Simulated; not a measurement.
## Worked example: self-consistent single point of CaSe (Fm-3m, 2 atoms in the cell) in the unnamed code

Computed with HSE06, PAW files made with PBE (plane waves; the unnamed code).

Input:

Unnamed-code input:
```yaml
# CaSe
crystal:
  lattice:
    - [0.000000, 2.957468, 2.957468]
    - [2.957468, 0.000000, 2.957468]
    - [2.957468, 2.957468, 0.000000]
  atoms:
    - { symbol: Ca, position_ang: [0.000000, 0.000000, 0.000000] }
    - { symbol: Se, position_ang: [2.957468, 2.957468, 2.957468] }
basis:
  ecutwfc: 420.0 eV
kpoints:
  mp_grid: { grid: [5, 5, 5] }
hamiltonian:
  xc: hse06
  pseudopotentials: { paw: { folder: ./paw }, kind: paw }
scf:
  occupations: { method: fixed }
output:
  forces: true
  eigenvalues: true
  stress: true
```

Output, abridged:

```
WARN output.stress: scf.convergence.dr2_threshold = 1e-7 eV (the SCF's general default) is looser than the 2e-10 eV advised for a printed stress (1e-10 eV for …
WARN output.stress: scf.exx.energy_threshold = 1e-6 eV is looser than the 2e-8 eV advised for a stress under a hybrid functional (1e-8 eV for each atom of the …
WARN dft: RAYON_NUM_THREADS=1 ignored (pool sized by the plan → 1); use --threads N
Pseudopotentials: kind: paw
Pseudopotential: Ca, paw, valence charge 10
Pseudopotential: Se, paw, valence charge 16
davidson cushion auto → on  (no smearing: the cushion is to keep the highest requested band from converging to the state above it …
Crystal: 2 atoms, lattice volume = 51.736 Å³
Basis set: ecut = 420 eV, 965 PW (Γ), exchange–correlation on 60×60×60 points (8 copies of the dense FFT grid, shifted against one another)
Bands: 17, of which v1, the nominal top of the filled ones, is band 13 counted from 1 (12 counted from 0)
Symmetry: 48 space group operations
Space group: Fm-3m (ITA 225), of the structure as read, at distance tolerance 3.7e-5 Å
k-points: 10 of 125
PAW frozen core: Ca, regenerated for the run's functional, and the local potential with it
PAW frozen core: Se, regenerated for the run's functional, and the local potential with it
Initial density: superposition of atomic densities (chi_scale 0.1, normalization cell, long waves kept (reshape's long-wave potential 0.00 eV rms))
Initial wavefunctions: pseudopotential atomic-orbital guess
Eigensolver: davidson
Functional: x = pbe(κ = 0.804, μ = 0.2195149727645171), c = pbe(β = 0.06672455060314922), warm-up for x = pbe(κ = 0.804, μ = 0.2195149727645171) + 0.25 (exact − pbe) at short range (hse, ω = 0.20786987370883472 Å⁻¹), c = pbe(β = [...]
   [... inner SCF lines left out ...]
SCF 1 stopped early in 5 iterations: F = -7290.008800 eV  dr2 = 9.90e-5
Functional: x = pbe(κ = 0.804, μ = 0.2195149727645171) + 0.25 (exact − pbe) at short range (hse, ω = 0.20786987370883472 Å⁻¹), c = pbe(β = 0.06672455060314922); HSE06 as pw.x's `hse` composes it (authors' and Libxc's form: `xc: wpbeh`)
Exchange kernel: α = 0.2500, screened, ω = 0.2079 Å⁻¹, Wigner–Seitz truncation, v(0) = 1045.1581 eV·Å³, q-mesh 5×5×5, nearest image of the exchange supercell L = 20.91 Å, pair-density grid 15×15×15, without the augmentation charges, whose exchange [...]
SCF 2 stopped early in 5 iterations: F = -7292.551346 eV  dr2 = 4.61e-6
hybrid outer 1: dexx = +8.955e-3 eV, tail = 4.49e-5 eV
Exchange kernel: α = 0.2500, screened, ω = 0.2079 Å⁻¹, Wigner–Seitz truncation, v(0) = 1045.1581 eV·Å³, q-mesh 5×5×5, nearest image of the exchange supercell L = 20.91 Å, pair-density grid 15×15×15, without the augmentation charges, whose exchange [...]
SCF 3 converged in 4 iterations: F = -7292.551466 eV  dr2 = 2.02e-9
hybrid outer 2: dexx = +4.749e-7 eV, tail = 1.30e-8 eV, Δε = 3.97e-3 eV (about 1.06e-4 eV left of the loop's levels)
the search or the solves at the SCF's close seem to have found levels that the self-consistency loop had missed (the run counts 1) …
hybrid SCF converged: 2 outer / 9 inner (+5 warm-up), last move |dexx| = 4.75e-7 eV, tail = 1.30e-8 eV
Stability not checked (fock_operator)
Free energy (F): -7292.551466 eV
Frozen-core exchange: fock
Harris-Foulkes:  -7292.551466 eV  (|F-HF|=1.35e-9)
Internal energy: -7292.551466 eV  (E = F + TS)
E sigma→0 (E₀):  -7292.551466 eV
Fermi energy:    6.335574 eV
--- Per-component energies (eV) ---
  E_band       = -584.660462
  E_kinetic    = 366.028493
  E_local      = -3433.328518  (includes V_loc(G=0)·N_el)
  E_nonlocal   = -266.600381
  E_hartree    = 1664.334174
  E_xc         = -172.624520
  E_vxc        = -200.511639  (∫ρ·V_xc dr)
  E_exx        = -97.151302  (= α·E_x^exact, valence–valence)
  E_paw        = -2940.748937  (= ΣΔE_a)
  E_vpaw       = -184.615118  (= ΣTr[D̂ρ^β])
  E_aug_tail   = -0.000388  (compensation charges beyond the density's cutoff)
  E_ewald      = -2411.236892
  E_core_change = -1.223197  (= ΣΔE_core)
  E_smearing   = -0.000000  (= −TS)
  E_closure    = 0.000000  (closes the sum)
  Σ components = -7292.551466   (vs F -7292.551466, Δ=9.09e-13)
--- Forces (eV/Å), atoms counted from 1 ---
  atom   1  Ca    -0.00000000     0.00000000     0.00000000
  atom   2  Se    -0.00000000     0.00000000    -0.00000000
  max |Σ_I F_I| component: 2.30e-29 eV/Å
--- Stress (GPa, compression-positive) ---
        0.723910       0.000000       0.000000
       -0.000000       0.723910      -0.000000
        0.000000      -0.000000       0.723910
  P = ⅓ Tr σ = 0.7239 GPa (7.239 kbar)
  The stress holds the Pulay correction. Without it, at fixed plane waves, as pw.x and ABINIT print it: P = 0.7187 GPa
--- Band table (eV; the first three rows and the last of 10) ---
  k-point 0: bands = ["-43.1093", "-43.1093", "-43.1045", "-43.1045", "-43.1045", "-36.5053", "-16.0189", "-16.0189", "-16.0189", "-6.5520", "6.3356", "6.3356", "6.3356", "10.6340", "11.2541", "11.2541", "11.2541"]
  k-point 1: bands = ["-43.1093", "-43.1093", "-43.1045", "-43.1045", "-43.1045", "-36.5028", "-16.0637", "-16.0209", "-16.0209", "-6.2972", "4.7264", "5.8134", "5.8134", "11.0691", "11.8145", "11.8145", "12.6653"]
  k-point 2: bands = ["-43.1093", "-43.1093", "-43.1044", "-43.1044", "-43.1044", "-36.4987", "-16.1343", "-16.0242", "-16.0242", "-5.8382", "3.0051", "5.1764", "5.1764", "11.5004", "13.0545", "13.0545", "13.6015"]
  k-point 9: bands = ["-43.1094", "-43.1093", "-43.1044", "-43.1044", "-43.1043", "-36.4959", "-16.1006", "-16.0702", "-16.0475", "-5.7971", "3.6685", "4.5043", "4.8389", "11.3070", "12.6790", "12.9632", "13.9269"]
```

The run converged, with 14 iterations in all over 3 SCF loops.

The starting cell comes from a database of computed structures (which also holds hypothetical and non-ambient phases and stackings), without a prior relaxation at this level. Its lattice was rescaled by a random factor within 2.5 % of one. The unnamed code's pressure includes its estimate of the finite-basis (Pulay) stress. Another mesh or the band path of this cell gives a smaller band gap than the levels on this 5×5×5 mesh, so a gap read from this run is not converged in the mesh.
